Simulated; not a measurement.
Worked example: self-consistent single point of SiC (Imm2, 2 atoms in the cell) in the unnamed code.

Method: LDA (PW92), default PAW files made with PBE (plane waves; the unnamed code).

The change in words: 1 x 1 x 1 supercell, one C atom moved by 0.02 angstrom along z. Reference geometry:
```
SiC
1.0
    0.00000     2.19090     2.19090
    2.19090     0.00000     2.19090
    2.19090     2.19090     0.00000
Si C
1 1
Cartesian
  0.00000   0.00000   0.00000
  1.09545   1.09545   1.09545
```

Reference input (self-consistent single point, DFT, LDA (PW92), plane waves, default PAW files made with PBE): basis.ecutwfc = 420 eV; kpoints.mp_grid.grid = 10 10 10; hamiltonian.xc = lda; hamiltonian.pseudopotentials = {kind: paw} (the program's default PAW files); scf.occupations.method = fermi_dirac; scf.occupations.width = 0.05 eV. This run's input differs from it in these lines:

Unnamed-code input:
```diff
@@ -7,3 +7,3 @@
     - { symbol: Si, position: [0.000000, 0.000000, 0.000000] }
-    - { symbol: C, position: [0.250000, 0.250000, 0.250000] }
+    - { symbol: C, position: [0.254564, 0.254564, 0.245436] }
 basis:
```

Log, with long lists cut:

```
SCF iter   1: F=—  HF=-852.182220 eV  |F-HF|=—  |Δ(HF+E_count)|=         —  Δρ=7.75e-3  dr2=1.36e-2  ethr=1.77e-3  ⟨swp⟩=5.7  Hψ=11365  notcnv=0
all-band conjugate gradients solve this SCF's bands
preconditioner: auto → none
SCF iter   2: F=—  HF=-852.178580 eV  |F-HF|=—  |Δ(HF+E_count)|=   3.64e-3  Δρ=3.63e-3  dr2=1.44e-3  ethr=1.70e-4  ⟨swp⟩=2.2  Hψ=3515  notcnv=0
SCF iter   3: F=—  HF=-852.178187 eV  |F-HF|=—  |Δ(HF+E_count)|=   3.93e-4  Δρ=1.49e-3  dr2=1.87e-4  ethr=1.80e-5  ⟨swp⟩=2.6  Hψ=1990  notcnv=0
SCF iter   4: F=—  HF=-852.178141 eV  |F-HF|=—  |Δ(HF+E_count)|=   4.59e-5  Δρ=2.16e-4  dr2=4.34e-6  ethr=2.33e-6  ⟨swp⟩=1.0  Hψ=1368  notcnv=0
SCF iter   5: F=—  HF=-852.178140 eV  |F-HF|=—  |Δ(HF+E_count)|=   1.20e-6  Δρ=8.33e-6  dr2=5.21e-9  ethr=5.43e-8  ⟨swp⟩=1.9  Hψ=1878  notcnv=0
SCF iter   6: F=-852.178140 eV  HF=-852.178140 eV  |F-HF|=7.04e-11  |Δ(HF+E_count)|=   3.47e-9  Δρ=1.71e-6  dr2=2.45e-10  ethr=6.51e-11  ⟨swp⟩=1.6  Hψ=4317  notcnv=0
SCF 1 converged in 6 iterations: F = -852.178140 eV  dr2 = 2.45e-10
Free energy (F): -852.178140 eV
Internal energy: -852.178140 eV  (E = F + TS)
E sigma→0 (E₀):  -852.178140 eV
Entropy (-TS):   -0.000000 eV (-0.000 meV/atom)
Fermi energy:    9.744259 eV
--- Forces (eV/Å), atoms counted from 1 ---
  atom   1  Si     0.00000000    -0.00000000     0.36200430
  atom   2  C     -0.00000000     0.00000000    -0.36200639
--- Stress (GPa, compression-positive) ---
       -7.714146      -1.029150       0.000000
       -1.029150      -7.714146       0.000000
        0.000000       0.000000      -7.778445
  P = ⅓ Tr σ = -7.7356 GPa (-77.356 kbar)
  The stress holds the Pulay correction. Without it, at fixed plane waves, as pw.x and ABINIT print it: P = -8.1292 GPa
```

The run converged in 6 iterations. Against the reference run the free energy goes up by 1.8 meV/atom, the pressure moves little (-7.78 to -7.74 GPa), the largest force goes from 0.000 to 0.362 eV/Å and the gap on the mesh goes from 1.330 to 1.236 eV.

The starting cell has typed, rounded lattice constants, without a prior relaxation at this level. Its lattice was rescaled by up to half a per cent. For this run, on top of that: 1 x 1 x 1 supercell, one C atom moved by 0.02 angstrom along z. With a pressure of about -8 GPa the cell is away from its equilibrium volume at this level. The unnamed code's pressure includes its estimate of the finite-basis (Pulay) stress.
